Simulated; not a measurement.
**A computed series for TlBiS2: pressure series**

The parent structure is TlBiS2 (space group R-3m, No. 166).

```
TlBiS2
1.0
    2.07859     1.20008     7.44473
   -2.07859     1.20008     7.44473
    0.00000    -2.40015     7.44473
Tl Bi S
1 1 2
Direct
  0.50000   0.50000   0.50000
  0.00000   0.00000   0.00000
  0.26316   0.26316   0.26316
  0.73684   0.73684   0.73684
```

Cell and atoms are relaxed at each pressure.

Computed with Kohn–Sham DFT with the PBE functional, run with PAW and 420 eV plane waves, no SOC.

Notes on the quantities. enthalpy: H = E + PV relative to the base's energy.

```tsv
variant	enthalpy	shortest interatomic distance	band gap
base	–	286.6 pm	0.50 eV
pressure −2 GPa	-0.36 eV/atom	289.7 pm	0.68 eV
pressure −1 GPa	-0.18 eV/atom	288.1 pm	0.59 eV
pressure 0.9 GPa	+0.15 eV/atom	285.5 pm	0.42 eV
pressure 2.1 GPa	+0.36 eV/atom	284.1 pm	0.33 eV
pressure 4.5 GPa	+0.75 eV/atom	281.7 pm	0.14 eV
pressure 9 GPa	+1.44 eV/atom	278.1 pm	zero
pressure 15 GPa	+2.30 eV/atom	274.2 pm	zero
pressure 22.5 GPa	+3.31 eV/atom	270.4 pm	zero
pressure 30 GPa	+4.24 eV/atom	268.7 pm	zero
```

A case with no gap was solved on a k-mesh chosen for an insulator, which is coarse for it. With Bi and Tl present, leaving out spin-orbit coupling can change the band edges. Load acts through the strain it causes; cell and atoms are relaxed under it. Stability against distortions was not tested. Competing high-pressure phases were not computed. All final runs are without spin polarisation. Gaps under 0.05 eV, about the width of the smearing, are given as zero. A zero or small gap of TlBiS2 under pressure 4.5 GPa, TlBiS2 under pressure 9 GPa, TlBiS2 under pressure 15 GPa and TlBiS2 under pressure 22.5 GPa can be the functional's error rather than a property of the material.
